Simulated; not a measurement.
# Cs2AgBiBr6: response to strain

Consider Cs₂AgBiBr₆ (space group Fm-3m, No. 225; a = 11.187 Å). Axes: x, y, z lie along the cube axes.

Strains are applied to the cell and any free atomic positions relax.

Method: PBEsol/PAW, without spin-orbit coupling.

Notes on the quantities. energy relative to the base: free energy F.

| variant | energy relative to the base | band gap | smallest direct gap | volume per atom |
|---|---|---|---|---|
| base | 0 meV/atom | 1.10 eV | 2.23 eV | 35.00 Å³ |
| tensor shear ε_xy = +1.60 % | +0.8 meV/atom | 1.07 eV | 2.19 eV | 35.00 Å³ |
| tensor shear ε_xy = +0.40 % | +0.1 meV/atom | 1.09 eV | 2.22 eV | 35.00 Å³ |
| tensor shear ε_xy = +0.80 % | +0.2 meV/atom | 1.08 eV | 2.21 eV | 35.00 Å³ |
| tensor shear ε_xy = +2.00 % | +1.3 meV/atom | 1.07 eV | 2.18 eV | 34.99 Å³ |
| tensor shear ε_xy = +1.20 % | +0.5 meV/atom | 1.08 eV | 2.20 eV | 35.00 Å³ |

Spin-orbit coupling, missing from the scalar runs, can matter with Bi. No phonon test of stability was made.
